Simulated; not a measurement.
Base system: Pd in the fcc (Cu type) structure (space group Fm-3m, No. 225; a = 3.945 Å; relaxed with 0.1 eV smearing). Axes: x, y, z lie along the cube axes.

Method: PBE, no spin-orbit coupling, earlier PAW set.

Strains are applied to the cell and any free atomic positions relax; under biaxial strain the out-of-plane vector relaxes too.

One change was made to it. Results:

```tsv
quantity	base	after
energy relative to the base (free energy F)	0 meV/atom	+6.1 meV/atom
pressure (mean of the normal stresses, compression positive)	0.0 GPa	4.5 GPa
band gap	zero	zero
```

### Question
What was done to the base?
(A) biaxial strain −0.37 %, plane normal [001], relaxed out of plane
(B) biaxial strain +4.55 %, plane normal [001], relaxed out of plane
(C) uniaxial strain ε_xx = −2.45 %

### Answer
C, uniaxial strain ε_xx = −2.45 %. For comparison, the energy relative to the base in the other runs: biaxial strain +4.55 %, plane normal [001], relaxed out of plane gives +19 meV/atom; biaxial strain −0.37 %, plane normal [001], relaxed out of plane gives +0.2 meV/atom.

Whether these cells are dynamically stable was not tested. The final runs are not spin-polarised. Pd lies near a magnetic instability that expansion can trigger; it was not tested.
